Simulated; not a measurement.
The parent structure is SrHfO3 in the cubic perovskite structure (space group Pm-3m, No. 221; a = 4.106 Å).

Now apply this change: a hydrostatic pressure of 0.7 GPa.

Levels (PAW, earlier PAW set): PBEsol (420 eV, no spin-orbit coupling); HSE06 (420 eV, no spin-orbit coupling).

The geometry is relaxed with PBEsol.

| Quantity | Value |
|---|---|
| PBEsol lowest conduction level above the VBM at special points | Γ 3.73 eV; X 4.31 eV; R 6.22 eV |

With HSE06 at the same geometry, the lowest conduction level above the VBM at special points becomes Γ 5.39 eV; X 6.02 eV; R 7.94 eV (PBEsol: Γ 3.73 eV; X 4.31 eV; R 6.22 eV).

Single points use the geometry relaxed with PBEsol. HSE06 gaps are upper bounds (no full band path). The levels and masses belong to the bands next to the band gap. Load acts through the strain it causes; cell and atoms are relaxed under it. No phonon test of stability was made. Many cubic perovskites are stable only at high temperature; tilts and polar distortions were not tested.
